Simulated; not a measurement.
Band offset of SrTiO3/LaAlO3 (001) on SrTiO3 by the potential line-up, from a (001) superlattice of 4 unit cells of SrTiO3 and 4 of LaAlO3 (both in the cubic perovskite type), in-plane lattice that of SrTiO3; the last plane of LaAlO3 is replaced by that of SrTiO3, so both interfaces are alike; both are TiO2 against LaO (n-type), which leaves one electron per cell beyond the formal charges, so the superlattice is metallic and the line-up includes the band bending by that charge; the cell holds Sr4O24Ti5La4Al3 (LaAlO3 held in this type, which need not be the stable form; untilted and non-polar, as the cell's symmetry holds it, where a distortion can lie lower). Offsets are the edge of LaAlO3 less that of SrTiO3.

Methods: PBE (plane waves to 420 eV, PAW); HSE06 (plane waves to 420 eV, PAW). Geometries and values that name no level are of the first. No spin–orbit coupling; the runs are not spin-polarised. Its k-point mesh 9×9×2, Fermi–Dirac width 0.05 eV. HSE06 ran on meshes of its own (5×5×5); its edges and gaps are taken over the mesh and over extra points off it, mostly where PBE has its edges.

```tsv
quantity (eV)	SrTiO3	LaAlO3
valence edge over the bulk's mean potential (HSE06)	4.827	4.378
conduction edge over the same (HSE06)	8.103	8.591
```

In the superlattice the mean electrostatic potential energy in LaAlO3 lies +0.615 eV against that in SrTiO3 (PBE).

### Question
Work out the offsets and the type of alignment.

### Answer
Valence: 4.378 − (4.827) + (+0.615) = +0.17 eV. Conduction: 8.591 − (8.103) + (+0.615) = +1.10 eV. By this line-up the junction is type II (staggered), though the valence offset is small and band bending by the excess electrons could change its sign.
